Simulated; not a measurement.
# KF: biaxial strain +1.67 %, plane normal [111], relaxed out of plane

Consider KF in the rock salt structure (space group Fm-3m, No. 225; a = 5.307 Å). Axes: x, y, z lie along the cube axes.

The change: tensile biaxial strain of 1.67 % in the plane normal to [111], as in epitaxy on a mismatched substrate; the out-of-plane cell vector and the atoms relax.

Method: PBEsol, no spin-orbit coupling. Γ-centred 11×11×11 mesh, Fermi–Dirac width 0.05 eV.

- Space group: R-3m (No. 166) (base Fm-3m (No. 225))
- Shortest interatomic distance: 2.669 Å (base 2.653 Å)
- Energy relative to the base (free energy F): +1.7 meV/atom
- Pressure (mean of the normal stresses, compression positive): -5.7 kbar (base -0.1 kbar)
- Band gap: 6.04 eV (base 6.15 eV)
- Gap character: direct at Γ (base direct at Γ)
- Electron mass: 0.54 mₑ (at Γ) (base 0.54 mₑ (at Γ))
- Valence-band top at Γ (three highest levels, from the VBM): 0.00, -0.03, -0.03 eV (base 0.00, 0.00, 0.00 eV)
- Out-of-plane strain: -1.59 %
- Ratio −ε⊥/ε∥: 0.95
- Mean in-plane stress (compression positive): -0.8 GPa

Effective masses come from finite differences of ±0.01 Å⁻¹. No phonon test of stability was made. k-point labels follow each cell's own Brillouin zone.
